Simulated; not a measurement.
Consider the energy of configuration A over configuration B. The value is E(A) − E(B).

Cell A: a cell of composition Nb54O, 8.48 g/cm³, lattice held at the given values, so it may be under stress; spin state with PBE: run without spin, k-point mesh 4×4×4.
```
CELL_PARAMETERS angstrom
      9.95289     0.00000     0.00000
      0.00000     9.95289     0.00000
      0.00000     0.00000     9.95289
ATOMIC_POSITIONS crystal
  Nb 0.00000 0.00045 0.00112
  Nb 0.16334 0.16314 0.16354
  Nb 0.00000 0.99881 0.33333
  Nb 0.16334 0.16314 0.50312
  Nb 0.00000 0.00045 0.66555
  Nb 0.16714 0.16776 0.83333
  Nb 0.00000 0.33315 0.99917
  Nb 0.16514 0.50025 0.16616
  Nb 0.00000 0.33221 0.33333
  Nb 0.16514 0.50025 0.50051
  Nb 0.00000 0.33315 0.66750
  Nb 0.16583 0.50019 0.83333
  Nb 0.00000 0.66558 0.00047
  Nb 0.16688 0.83356 0.16799
  Nb 0.00000 0.66508 0.33333
  Nb 0.16688 0.83356 0.49867
  Nb 0.00000 0.66558 0.66620
  Nb 0.16779 0.83289 0.83333
  Nb 0.33466 0.99977 0.00022
  Nb 0.50000 0.16159 0.16116
  Nb 0.33269 0.00090 0.33333
  Nb 0.50000 0.16159 0.50551
  Nb 0.33466 0.99977 0.66645
  Nb 0.50000 0.16825 0.83333
  Nb 0.33282 0.33308 0.99847
  Nb 0.50000 0.50616 0.14934
  Nb 0.31600 0.32717 0.33333
  Nb 0.50000 0.50616 0.51733
  Nb 0.33282 0.33308 0.66820
  Nb 0.50000 0.50113 0.83333
  Nb 0.33021 0.67020 0.99668
  Nb 0.50000 0.83243 0.16602
  Nb 0.32783 0.67175 0.33333
  Nb 0.50000 0.83243 0.50064
  Nb 0.33021 0.67020 0.66999
  Nb 0.50000 0.83453 0.83333
  Nb 0.66534 0.99977 0.00022
  Nb 0.83666 0.16314 0.16354
  Nb 0.66731 0.00090 0.33333
  Nb 0.83666 0.16314 0.50312
  Nb 0.66534 0.99977 0.66645
  Nb 0.83286 0.16776 0.83333
  Nb 0.66718 0.33308 0.99847
  Nb 0.83486 0.50025 0.16616
  Nb 0.68400 0.32717 0.33333
  Nb 0.83486 0.50025 0.50051
  Nb 0.66718 0.33308 0.66820
  Nb 0.83417 0.50019 0.83333
  Nb 0.66979 0.67020 0.99668
  Nb 0.83312 0.83356 0.16799
  Nb 0.67217 0.67175 0.33333
  Nb 0.83312 0.83356 0.49867
  Nb 0.66979 0.67020 0.66999
  Nb 0.83221 0.83289 0.83333
  O  0.50000 0.41667 0.33333
```

Cell B: a cell of composition Nb54O, 8.48 g/cm³, lattice held at the given values, so it may be under stress; spin state with PBE: run without spin, k-point mesh 4×4×4.
```
Nb54O
1.0
    9.95289     0.00000     0.00000
    0.00000     9.95289     0.00000
    0.00000     0.00000     9.95289
Nb O
54 1
Direct
  0.00000   0.00000   0.00116
  0.16661   0.16661   0.16738
  0.00000   0.00000   0.33333
  0.16661   0.16661   0.49929
  0.00000   0.00000   0.66551
  0.16652   0.16652   0.83333
  0.00000   0.33401   0.00076
  0.16512   0.50000   0.16654
  0.00000   0.33218   0.33333
  0.16512   0.50000   0.50013
  0.00000   0.33401   0.66590
  0.16520   0.50000   0.83333
  0.00000   0.66599   0.00076
  0.16661   0.83339   0.16738
  0.00000   0.66782   0.33333
  0.16661   0.83339   0.49929
  0.00000   0.66599   0.66590
  0.16652   0.83348   0.83333
  0.33401   0.00000   0.00076
  0.50000   0.16512   0.16654
  0.33218   0.00000   0.33333
  0.50000   0.16512   0.50013
  0.33401   0.00000   0.66590
  0.50000   0.16520   0.83333
  0.32926   0.32926   0.99664
  0.50000   0.50000   0.12920
  0.33745   0.33745   0.33333
  0.50000   0.50000   0.53747
  0.32926   0.32926   0.67002
  0.50000   0.50000   0.83333
  0.32926   0.67074   0.99664
  0.50000   0.83488   0.16654
  0.33745   0.66255   0.33333
  0.50000   0.83488   0.50013
  0.32926   0.67074   0.67002
  0.50000   0.83480   0.83333
  0.66599   0.00000   0.00076
  0.83339   0.16661   0.16738
  0.66782   0.00000   0.33333
  0.83339   0.16661   0.49929
  0.66599   0.00000   0.66590
  0.83348   0.16652   0.83333
  0.67074   0.32926   0.99664
  0.83488   0.50000   0.16654
  0.66255   0.33745   0.33333
  0.83488   0.50000   0.50013
  0.67074   0.32926   0.67002
  0.83480   0.50000   0.83333
  0.67074   0.67074   0.99664
  0.83339   0.83339   0.16738
  0.66255   0.66255   0.33333
  0.83339   0.83339   0.49929
  0.67074   0.67074   0.67002
  0.83348   0.83348   0.83333
  0.50000   0.50000   0.33333
```

Computed with an electronic-structure code (plane waves, PAW), the program's default PAW set, cutoff 420 eV, 500 eV for r2SCAN. The structures are at rest with PBE, within the held lattices; other levels are single points on them. Neutral cells; Fermi-Dirac smearing of at most 0.10 eV in the solids, energies taken to zero width. The lattices are those relaxed with PBE or held as stated, so at other levels the solids can be strained, which adds to the spread. Larger cells are relaxed from a start prepared with the learned potential CHGNet, on a coarser mesh till forces fall under 0.03 eV/Å, which some starts already meet. A dispersion term (D3(BJ), or D4 for r2SCAN) was computed beside these levels and is taken off wherever the name lacks it. The PAW files were made for PBE and serve at the other functionals too. Space groups of crystals are read within 0.01 Å. Nuclei at rest; no vibrational terms. Cells are local rest points, mostly with their start's symmetry. The d electrons get no Hubbard U. No correction for cell size. Cell A has symmetry P-4m2 within 0.02 Å and got no random move, so less symmetric positions, which may lie lower, weren't tried. Cell B has symmetry P4/mmm within 0.02 Å and got no random move, so less symmetric positions, which may lie lower, weren't tried.

Q: Predict the value from r2SCAN.

A: 1.05 eV for A less B, so B lies lower.

Q: What do the other levels give, and how wide is the spread?

A: 
| Functional | value (eV) | less r2SCAN |
|---|---|---|
| PBE | 0.95 | -0.10 |

The levels shown span 0.10 eV, from PBE (0.95) to r2SCAN (1.05).

The program is a quantum-chemistry and plane-wave code.
